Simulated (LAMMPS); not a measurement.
Film growth with the substrate temperature varied; first case: 160 C and 160 Si atoms arriving one at a time, 3 ps apart with 0.2 eV each, on 927 Å² of the (001) face of SiC (zinc blende) held at 400 K.

Method: classical MD, pair style tersoff, file SiCGe.tersoff (SiCGe.tersoff-Si(D)-C), run in LAMMPS.

```
T (K)  crystalline share        film  roughness  height  below the old surface
-----  -----------------  ----------  ---------  ------  ---------------------
400               0.0072  disordered      1.4 Å   5.9 Å               3 of 309
700                0.010  disordered      2.7 Å   5.8 Å               3 of 310
1000               0.077  disordered      1.3 Å   4.8 Å              13 of 306
1300               0.023  disordered      1.6 Å   4.8 Å              13 of 310
```

Caution: growth rates of MD are many orders above those of real deposition.

Caution: the face is polar, and the substrates don't all end on the same species: the slab at 700 K holds more Si than C, the other three more C than Si. The 700 K row therefore differs from the others in more than temperature.

Caution (row 400): nuclei are classical, which matters for such light atoms.
